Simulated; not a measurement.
# Response to strain in BaTe

The parent structure is BaTe in the rock salt structure (space group Fm-3m, No. 225).

```
BaTe
1.0
    0.00000     3.47072     3.47072
    3.47072     0.00000     3.47072
    3.47072     3.47072     0.00000
Ba Te
1 1
Direct
  0.00000   0.00000   0.00000
  0.50000   0.50000   0.50000
```

Cartesian axes are those of the cell as printed.

Strains are applied to the cell and any free atomic positions relax; under biaxial strain the out-of-plane vector relaxes too.

Levels (PAW): PBEsol (420 eV, scalar-relativistic without spin-orbit coupling); r2SCAN (500 eV, no SOC); HSE06 (420 eV, no spin-orbit coupling).

Band gaps by level, all at the geometries relaxed with PBEsol:

```csv
case,PBEsol,r2SCAN,HSE06
base,1.46 eV,1.90 eV,2.23 eV
"biaxial strain −4.42 %, plane normal [110], relaxed out of plane",1.22 eV,1.65 eV,[?]
isotropic strain +2.56 %,1.61 eV,2.04 eV,2.39 eV
uniaxial strain ε_yy = +2.09 %,1.49 eV,[?],2.26 eV
```

Problem. What belongs in the blanks?

Solution. 
- biaxial strain −4.42 %, plane normal [110], relaxed out of plane, HSE06: 1.97 eV
- uniaxial strain ε_yy = +2.09 %, r2SCAN: 1.92 eV

Single points use the geometry relaxed with PBEsol. The hybrid gap comes from the SCF mesh plus the semilocal run's edge points and a few special points and is an upper bound. Spin-orbit coupling, missing from the scalar runs, can matter with Te. Whether these cells are dynamically stable was not tested.
